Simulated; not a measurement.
Starting structure for CH4 on the 1x1 (10-10) surface of wurtzite ZnO (cut with top plane O + Zn), one in a 2x1 cell, started at the site 'top Zn'.

Host crystal: wurtzite ZnO, with a band gap (PBE, scalar-relativistic without spin-orbit coupling).

```
CELL_PARAMETERS angstrom
      6.55898     0.00000     0.00000
      0.00000     5.29379     0.00000
      0.00000     0.00000    28.50000
ATOMIC_POSITIONS crystal
  O  0.25000 0.37743 0.33452
  O  0.75000 0.37743 0.33452
  Zn 0.25000 0.03125 0.34633
  Zn 0.75000 0.03125 0.34633
  O  0.00000 0.87215 0.36753
  O  0.50000 0.87215 0.36753
  Zn 0.00000 0.49479 0.36289
  Zn 0.50000 0.49479 0.36289
  O  0.00000 0.37176 0.43285
  O  0.50000 0.37176 0.43285
  Zn 0.00000 0.99599 0.43628
  Zn 0.50000 0.99599 0.43628
  O  0.25000 0.87015 0.46746
  O  0.75000 0.87015 0.46746
  Zn 0.25000 0.49048 0.46515
  Zn 0.75000 0.49048 0.46515
  O  0.25000 0.37015 0.53254
  O  0.75000 0.37015 0.53254
  Zn 0.25000 0.99048 0.53485
  Zn 0.75000 0.99048 0.53485
  O  0.00000 0.87176 0.56715
  O  0.50000 0.87176 0.56715
  Zn 0.00000 0.49599 0.56372
  Zn 0.50000 0.49599 0.56372
  O  0.00000 0.37215 0.63247
  O  0.50000 0.37215 0.63247
  Zn 0.00000 0.99479 0.63711
  Zn 0.50000 0.99479 0.63711
  O  0.25000 0.87743 0.66548
  O  0.75000 0.87743 0.66548
  Zn 0.25000 0.53125 0.65367
  Zn 0.75000 0.53125 0.65367
  C  0.25000 0.53125 0.76092
  H  0.40704 0.53125 0.74829
  H  0.17148 0.69975 0.74829
  H  0.17148 0.36275 0.74829
  H  0.25000 0.53125 0.79917
```

Level of theory: PBE with D3(BJ) dispersion (plane waves to 420 eV, PAW).

Slab: 37 atoms, 9.4 Å thick at the start under the adsorbate (thin: gaps and levels are the slab's own); k 3x4x1, smearing 0.01 eV, dipole-corrected; 16 atoms held, the rest relaxed; no symmetry held; no spin, no spin-orbit, no U. Held atoms (counted from 1): 1, 2, 3, 4, 5, 6, 7, 8, 9, 10, 11, 12, 13, 14, 15, 16.

Q: Which atoms move most when this structure relaxes, how far, and what energy is gained?

A: the energy falls by 0.099 eV. At the end no host atom lies within bonding distance. In D3-corrected PBE it is, or lies within 0.03 eV of, the lowest of the starts that converged. Moves over a fifth of the largest (Å, atoms counted from 1):

```tsv
atom	Δx	Δy	Δz
H37	-0.20	-1.15	-0.55
H36	0.61	-0.83	-0.76
H34	0.42	-1.06	0.19
H35	0.69	-0.82	-0.34
C33	0.38	-0.96	-0.38
```

Path of the relaxation:

```json
[
 {"step": "1", "E − E_final (eV)": "0.099"},
 {"step": "4", "E − E_final (eV)": "0.045"},
 {"step": "6", "E − E_final (eV)": "0.019"},
 {"step": "9", "E − E_final (eV)": "0.003"},
 {"step": "12", "E − E_final (eV)": "0.001"},
 {"step": "15", "E − E_final (eV)": "0.000"},
 {"step": "17", "E − E_final (eV)": "0.000"},
 {"step": "20", "E − E_final (eV)": "0.000"}
]
```
